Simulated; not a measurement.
Consider a (001) superlattice of 4 unit cells of SrVO3 and 4 of NaTaO3 (both in the cubic perovskite type), in-plane lattice that of SrVO3; the cell holds Sr4O24V4Na4Ta4 (NaTaO3 held in this type, which need not be the stable form; untilted, as the cell's symmetry holds it, where a distortion can lie lower; the superlattice is tetragonal, P4mm, both before and after relaxation).

Computed with PBE (plane waves to 420 eV, PAW). Scalar-relativistic, without spin–orbit coupling; the runs are not spin-polarised. Its k-point mesh 10×10×1, Fermi–Dirac width 0.05 eV.

Task: Predict its period.

Result: 
| Quantity | Result |
|---|---|
| period | 32.09 Å |
| in-plane lattice vector | 3.858 Å |
| strain of bulk NaTaO3 held on this lattice and kept non-polar by symmetry (P4/mmm), unlike the layers in the superlattice, in plane and along the normal | -2.99 %, then +1.06 % |
